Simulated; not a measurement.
Consider a 32-atom cell of Ga(P,As) started in the zinc blende structure, site fractions P 0.625, As 0.375, short-range order -0.07 among the nearest mixed sites of the first mixed sublattice (0 is random, a negative value favours unlike neighbours), space group Cm at the end. Its start:

```
CELL_PARAMETERS angstrom
     -5.59334     5.59410     5.59357
      5.59447    -5.59380     5.59439
      5.59273     5.59318    -5.59326
ATOMIC_POSITIONS crystal
  Ga 0.00020 0.25078 0.74913
  Ga 0.00936 0.49723 0.49934
  Ga 0.99810 0.74774 0.25631
  Ga 0.24169 0.99068 0.74146
  Ga 0.98951 0.99812 0.98899
  Ga 0.23729 0.23742 0.50080
  Ga 0.23929 0.50141 0.23955
  Ga 0.49986 0.76054 0.75757
  Ga 0.26059 0.75147 0.99964
  Ga 0.49986 0.00945 0.50088
  Ga 0.49877 0.23859 0.24935
  Ga 0.74914 0.48938 0.75027
  Ga 0.50037 0.51036 0.01235
  Ga 0.76127 0.76244 0.50113
  Ga 0.75351 0.00292 0.25194
  Ga 0.75855 0.24883 0.00064
  P  0.24629 0.49997 0.99663
  P  0.24858 0.74941 0.74802
  P  0.24800 0.99572 0.49929
  As 0.50040 0.24849 0.99838
  As 0.24588 0.24928 0.25010
  As 0.49595 0.49943 0.75086
  As 0.49988 0.75294 0.49802
  P  0.74970 0.00115 0.00245
  P  0.50334 0.99655 0.25050
  P  0.75268 0.24669 0.75133
  As 0.75275 0.50059 0.49942
  As 0.00252 0.74933 0.00071
  P  0.75286 0.75571 0.25137
  P  0.00269 0.00511 0.75025
  P  0.99653 0.24826 0.50117
  P  0.99816 0.50006 0.25030
```

The mixing enthalpy is taken against the end members in the zinc blende type, relaxed in the same cell and mesh.

Methods: PBE (plane waves to 420 eV, PAW); PBE with spin-orbit coupling (plane waves to 420 eV, PAW). Geometries and values that name no level are of the first. Values not marked SOC have no spin–orbit coupling; PBE gaps are too small against experiment. Its k-point mesh 3×3×3, Fermi–Dirac width 0.01 eV.

```json
[
 {"end member": "GaP", "weight": "0.625", "volume per atom (Å³)": "20.88", "PBE gap (eV)": "1.57"},
 {"end member": "GaAs", "weight": "0.375", "volume per atom (Å³)": "23.70", "PBE gap (eV)": "0.16"}
]
```

Question: Predict the alloy's volume, bond lengths, mixing enthalpy and gap.

Answer: 
| Quantity | Result |
|---|---|
| volume per atom | 21.87 Å³ |
| Ga–P bonds (within 1.22 times the sum of covalent radii) | 2.396 Å on average, from 2.376 to 2.411 (40) |
| As–Ga bonds (within 1.22 times the sum of covalent radii) | 2.467 Å on average, from 2.450 to 2.482 (24) |
| mixing enthalpy per site of the mixed sublattice | 13 meV |
| departure of the mean lattice parameter from Vegard's line | under 0.15 %, inside the noise of the relaxations |
| PBE gap over the mesh and listed points off it | 1.00 eV |
| PBE+SOC gap over the mesh and listed points off it | 0.94 eV |
